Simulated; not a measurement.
Band offsets of ZnS less AlAs at a (10-10) junction, both in the wurtzite type (AlAs and ZnS held in this type, which need not be the stable form) on the lattice of AlAs, plain interfaces, from a 4/4 superlattice relaxed at PBE. Every level ran on that geometry; hybrids on coarser meshes.

Methods: PBE (plane waves to 420 eV, PAW); HSE06 (plane waves to 420 eV, PAW); HSE06 with spin-orbit coupling (plane waves to 420 eV, PAW). Geometries and values that name no level are of the first. Values not marked SOC have no spin–orbit coupling; PBE gaps are too small against experiment. Its k-point mesh 6×4×1, Fermi–Dirac width 0.01 eV. HSE06 ran on meshes of its own (5×3×3, 4×3×1, 4×3×3); its edges and gaps are taken over the mesh and over extra points off it, mostly where PBE has its edges.

| level | valence offset (eV) | conduction offset (eV) | alignment |
|---|---|---|---|
| PBE | -0.83 | – | – |
| HSE06 edges, PBE line-up | [?] | [?] | [?] |
| HSE06 | [?] | [?] | – |
| HSE06+SOC | [?] | [?] | [?] |

Question: Fill in the missing entries.

Answer: 
- HSE06 edges, PBE line-up, valence offset (eV): -1.11
- HSE06 edges, PBE line-up, conduction offset (eV): -0.84
- HSE06 edges, PBE line-up, alignment: type II
- HSE06, valence offset (eV): -1.16
- HSE06, conduction offset (eV): -0.89
- HSE06+SOC, valence offset (eV): -1.25
- HSE06+SOC, conduction offset (eV): -0.89
- HSE06+SOC, alignment: type II

Against the last row, PBE's valence offset differs by +0.42 eV (PBE less that row).
